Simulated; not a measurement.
SnSe2, response to strain

The reference is SnSe2 in the CdI2 type structure (space group P-3m1, No. 164; a = 3.8402 Å, c = 6.0066 Å; layered, stacked along the Cartesian z axis). Axes: x lies along a and z along c of the hexagonal cell.

Strains are applied to the cell and any free atomic positions relax.

Calculations: PBE-D3(BJ), PAW, 420 eV (scalar-relativistic without spin-orbit coupling).

Notes on the quantities. energy relative to the base: free energy F.

| variant | energy relative to the base | shortest interatomic distance | band gap | largest internal atomic displacement | smallest direct gap |
|---|---|---|---|---|---|
| base | 0 meV/atom | 2.730 Å | 0.36 eV | – | 0.82 eV |
| tensor shear ε_xz = +0.86 % | +0.3 meV/atom | 2.725 Å | 0.37 eV | 0.020 Å | 0.82 eV |
| tensor shear ε_xz = +0.29 % | 0.0 meV/atom | 2.729 Å | 0.38 eV | – | 0.82 eV |
| tensor shear ε_xz = +1.43 % | +0.7 meV/atom | 2.721 Å | 0.35 eV | 0.033 Å | 0.81 eV |
| tensor shear ε_xz = +2.00 % | +1.4 meV/atom | 2.717 Å | 0.34 eV | 0.046 Å | 0.81 eV |
| tensor shear ε_xz = +1.14 % | +0.4 meV/atom | 2.723 Å | 0.36 eV | 0.026 Å | 0.82 eV |
| tensor shear ε_xz = +0.57 % | +0.1 meV/atom | 2.727 Å | 0.37 eV | 0.013 Å | 0.82 eV |
| tensor shear ε_xz = +1.71 % | +1.0 meV/atom | 2.719 Å | 0.34 eV | 0.039 Å | 0.81 eV |

Stability against distortions was not tested.
